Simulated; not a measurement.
Start of a relaxation of Ni, three planes-slab on fcc Pd, six planes-slab (a run towards one local minimum of the spacing) (layers strained to one cell; started ferromagnetic):

```
CELL_PARAMETERS angstrom
      2.71877     0.00000     0.00000
     -1.35939     2.35452     0.00000
      0.00000     0.00000    35.47700
ATOMIC_POSITIONS crystal
  Pd 0.33333 0.66667 0.25369
  Pd 0.66667 0.33333 0.31697
  Pd 0.00000 0.00000 0.38027
  Pd 0.33333 0.66667 0.44356
  Pd 0.66667 0.33333 0.50685
  Pd 0.00000 0.00000 0.57014
  Ni 0.33333 0.66667 0.63356
  Ni 0.66667 0.33333 0.68993
  Ni 0.00000 0.00000 0.74631
```
Starting moments (μB, in the order of the record's atoms Pd Pd Pd Pd Pd Pd Ni Ni Ni): 0.0 0.0 0.0 0.0 0.0 0.0 0.7 0.7 0.7.

Method: PBE+D3(BJ) (plane waves to 420 eV, PAW). Spin–orbit coupling is left out; the geometry lies near a switch of the D3 term's coordination numbers. Its k-point mesh 18×18×1, Fermi–Dirac width 0.05 eV. A dipole correction is on.

Held fixed: the whole cell; x and y of atoms 8, 9 are held; free forces relaxed under 0.012 eV/Å.

Task: What does it relax into, and how much energy is released?

Result: The energy falls by 0.190 eV, and the end has space group P3m1, which the start had and the run cannot lower; the largest move of an atom within the cell is 0.280 Å (Ni9).

```
CELL_PARAMETERS angstrom
      2.71877     0.00000     0.00000
     -1.35939     2.35452     0.00000
      0.00000     0.00000    35.47700
ATOMIC_POSITIONS crystal
  Pd 0.33333 0.66667 0.25301
  Pd 0.66667 0.33333 0.31783
  Pd 0.00000 0.00000 0.38188
  Pd 0.33333 0.66667 0.44596
  Pd 0.66667 0.33333 0.51019
  Pd 0.00000 0.00000 0.57479
  Ni 0.33333 0.66667 0.63320
  Ni 0.66667 0.33333 0.68600
  Ni 0.00000 0.00000 0.73842
```
Starting moments (μB, in the order of the record's atoms Pd Pd Pd Pd Pd Pd Ni Ni Ni): 0.0 0.0 0.0 0.0 0.0 0.0 0.7 0.7 0.7.
